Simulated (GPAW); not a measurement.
**GPAW on TbSi₂ (P6/mmm, 3 atoms in the cell)**

No slip was planted in this input, yet its SCF did not converge at the first settings. Method: DFT LDA (Perdew-Wang 92), plane waves, GPAW PAW datasets LDA (gpaw-data 1.0.1).

Input:

```python
from ase import Atoms
from ase.dft.kpoints import monkhorst_pack
from ase.units import GPa
from gpaw import GPAW

atoms = Atoms(['Tb', 'Si', 'Si'],
              cell=[[4.063070, 0.000000, 0.000000],
                    [-2.031535, 3.518722, 0.000000],
                    [0.000000, 0.000000, 4.002580]],
              positions=[[0.000000, 0.000000, 0.000000],
                         [-0.000002, 2.345816, 2.001290],
                         [2.031537, 1.172906, 2.001290]],
              pbc=True)

atoms.set_initial_magnetic_moments([6.0, 0.0, 0.0])

calc = GPAW(spinpol=True,
            mode={'name': 'pw', 'ecut': 850},
            xc='LDA',
            kpts=monkhorst_pack((5, 5, 5)) + [0.5 / 5, 0.5 / 5, 0.5 / 5],
            occupations={'name': 'methfessel-paxton', 'width': 0.1, 'order': 0},
            nbands=-11,
            symmetry={'symmorphic': False, 'tolerance': 0.0005},
            maxiter=120,
            txt='-')

atoms.calc = calc

energy = atoms.get_potential_energy()
print('Energy (eV):', round(energy, 6))
forces = atoms.get_forces()
print('Forces (eV/Ang):')
print(forces.round(5))
stress = atoms.get_stress()
print('Stress (GPa, Voigt):', (stress / GPa).round(4))
```

The program printed (abridged):

```
     iter     time        total  log10-change:  magmom
                         energy   eigst   dens
iter:   1 --:--:--   -27.420790                   +5.8405
iter:   2 --:--:--   -20.491211   -0.82  -0.83    +3.1733
iter:   3 --:--:--   -21.466642   -2.53  -1.43    +4.4072
iter:   4 --:--:--   -28.665426   -0.70  -1.42    +6.1730
iter:   5 --:--:--   -22.274299   -1.24  -0.80    +4.9286
   [... 26 lines left out ...]
iter:  32 --:--:--   -21.624285   -2.95  -2.25    +5.4568
iter:  33 --:--:--   -21.629523   -3.19  -1.99    +5.4878
iter:  34 --:--:--   -21.613052   -4.56  -2.55    +5.5157
iter:  35 --:--:--   -21.607302   -5.08  -2.54    +5.4413
iter:  36 --:--:--   -21.616730c  -4.06  -2.74    +5.2745
   [... lines left out ...]
iter: 119 --:--:--   -21.676386c  -4.77  -2.40    +5.6089
iter: 120 --:--:--   -21.671918   -5.31  -2.52    +5.5829

Did not converge!

Here are some tips:

1) Make sure the geometry and spin-state is physically sound.
2) Use less aggressive density mixing.
3) Solve the eigenvalue problem more accurately at each scf-step.
4) Use a smoother distribution function for the occupation numbers.
5) Try adding more empty states.
6) Use enough k-points.
7) Don't let your structure optimization algorithm take too large steps.
8) Solve the Poisson equation more accurately.
9) Better initial guess for the wave functions.

See details here:

    https://gpaw.readthedocs.io/documentation/convergence.html
Traceback (most recent call last):
   [... frames left out ...]
gpaw.KohnShamConvergenceError: Did not converge!  See text output for help.
```

Problem. Which changes of the SCF settings fix it?

Solution. Of the five changes tried, only one converged (two others hit the time limit, which leaves them open): occupations.name: methfessel-paxton → fermi-dirac; occupations.width: 0.1 eV → 0.2 eV; occupations.order: 0 → default.

| change | ending | iterations | free energy, with the smearing's entropy term (eV/atom) | net moment (μB/atom) |
|---|---|---|---|---|
| maxiter: 120 → default | time limit | 103 | – | – |
| mixer.beta: default → 0.05; mixer.nmaxold: default → 2 | not converged | 120 | – | – |
| mixer.beta: default → 0.05; mixer.weight: default → 10 | not converged | 120 | – | – |
| mixer.beta: default → 0.2 | time limit | 77 | – | – |
| occupations.name: methfessel-paxton → fermi-dirac; occupations.width: 0.1 eV → 0.2 eV; occupations.order: 0 → default | converged | 32 | -7.3776 | 1.86 |

The starting cell comes from a database of computed structures (which also holds hypothetical and non-ambient phases and stackings), without a prior relaxation at this level. The cell is ferromagnetic, and Tb's open 4f shell is treated in plain LDA without a U, which describes such localised states poorly: the converged run shows a cure for the SCF, not a reliable electronic structure.
